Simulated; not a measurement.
Start of a relaxation of Sb-slab on MoSe2 (a run towards one local minimum of the spacing) (MoSe2 trigonal-prismatic (1H); layers strained to one cell):

```
CELL_PARAMETERS angstrom
      8.68410     0.00000     0.00000
     -4.34205     7.52065     0.00000
      0.00000     0.00000    33.24000
ATOMIC_POSITIONS crystal
  Se 0.23810 0.04762 0.27076
  Se 0.38095 0.47619 0.27076
  Se 0.52381 0.90476 0.27076
  Se 0.66667 0.33333 0.27076
  Se 0.80952 0.76190 0.27076
  Se 0.95238 0.19048 0.27076
  Se 0.09524 0.61905 0.27076
  Mo 0.19048 0.23810 0.32100
  Mo 0.33333 0.66667 0.32100
  Mo 0.47619 0.09524 0.32100
  Mo 0.61905 0.52381 0.32100
  Mo 0.76190 0.95238 0.32100
  Mo 0.90476 0.38095 0.32100
  Mo 0.04762 0.80952 0.32100
  Se 0.23810 0.04762 0.37124
  Se 0.38095 0.47619 0.37124
  Se 0.52381 0.90476 0.37124
  Se 0.66667 0.33333 0.37124
  Se 0.80952 0.76190 0.37124
  Se 0.95238 0.19048 0.37124
  Se 0.09524 0.61905 0.37124
  Sb 0.00000 0.00000 0.45848
  Sb 0.00000 0.50000 0.45848
  Sb 0.50000 0.00000 0.45848
  Sb 0.50000 0.50000 0.45848
  Sb 0.16667 0.33333 0.50361
  Sb 0.16667 0.83333 0.50361
  Sb 0.66667 0.33333 0.50361
  Sb 0.66667 0.83333 0.50361
  Sb 0.33333 0.16667 0.57130
  Sb 0.33333 0.66667 0.57130
  Sb 0.83333 0.16667 0.57130
  Sb 0.83333 0.66667 0.57130
  Sb 0.00000 0.00000 0.61643
  Sb 0.00000 0.50000 0.61643
  Sb 0.50000 0.00000 0.61643
  Sb 0.50000 0.50000 0.61643
  Sb 0.16667 0.33333 0.68412
  Sb 0.16667 0.83333 0.68412
  Sb 0.66667 0.33333 0.68412
  Sb 0.66667 0.83333 0.68412
  Sb 0.33333 0.16667 0.72924
  Sb 0.33333 0.66667 0.72924
  Sb 0.83333 0.16667 0.72924
  Sb 0.83333 0.66667 0.72924
```

All values below come from PBE+D3(BJ) (plane waves to 420 eV, PAW). Spin–orbit coupling is left out; the runs are not spin-polarised. Its k-point mesh 5×5×1, Fermi–Dirac width 0.05 eV. A dipole correction is on.

Held fixed: the whole cell; x and y of atoms 38, 39, 40, 41, 42, 43, 44, 45 are held; free forces relaxed under 0.02 eV/Å.

Question: What does it relax into, and how much energy is released?

Answer: The energy falls by 0.249 eV, and the end has space group P3, which the start had and the run cannot lower; the largest move of an atom within the cell is 0.259 Å (Sb28).

```
CELL_PARAMETERS angstrom
      8.68410     0.00000     0.00000
     -4.34205     7.52065     0.00000
      0.00000     0.00000    33.24000
ATOMIC_POSITIONS crystal
  Se 0.23859 0.04767 0.26766
  Se 0.38063 0.47433 0.26722
  Se 0.52567 0.90630 0.26722
  Se 0.66667 0.33333 0.26778
  Se 0.80909 0.76141 0.26766
  Se 0.95233 0.19091 0.26766
  Se 0.09370 0.61937 0.26722
  Mo 0.18970 0.23727 0.31798
  Mo 0.33333 0.66667 0.31686
  Mo 0.47680 0.09499 0.31809
  Mo 0.61819 0.52320 0.31809
  Mo 0.76273 0.95244 0.31798
  Mo 0.90501 0.38181 0.31809
  Mo 0.04756 0.81030 0.31798
  Se 0.23919 0.04783 0.36867
  Se 0.37851 0.47653 0.36763
  Se 0.52347 0.90197 0.36763
  Se 0.66667 0.33333 0.36899
  Se 0.80865 0.76081 0.36867
  Se 0.95217 0.19135 0.36867
  Se 0.09803 0.62149 0.36763
  Sb 0.00000 0.00000 0.46079
  Sb 0.99070 0.49080 0.46292
  Sb 0.50010 0.00930 0.46292
  Sb 0.50920 0.49990 0.46292
  Sb 0.17005 0.33265 0.50693
  Sb 0.16260 0.82995 0.50693
  Sb 0.66667 0.33333 0.51141
  Sb 0.66735 0.83740 0.50693
  Sb 0.33141 0.16504 0.57403
  Sb 0.33333 0.66667 0.57331
  Sb 0.83496 0.16637 0.57403
  Sb 0.83363 0.66859 0.57403
  Sb 0.00000 0.00000 0.61981
  Sb 0.00058 0.50103 0.61889
  Sb 0.50045 0.99942 0.61889
  Sb 0.49897 0.49955 0.61889
  Sb 0.16667 0.33333 0.68515
  Sb 0.16667 0.83333 0.68515
  Sb 0.66667 0.33333 0.68511
  Sb 0.66667 0.83333 0.68515
  Sb 0.33333 0.16667 0.73103
  Sb 0.33333 0.66667 0.73103
  Sb 0.83333 0.16667 0.73103
  Sb 0.83333 0.66667 0.73103
```
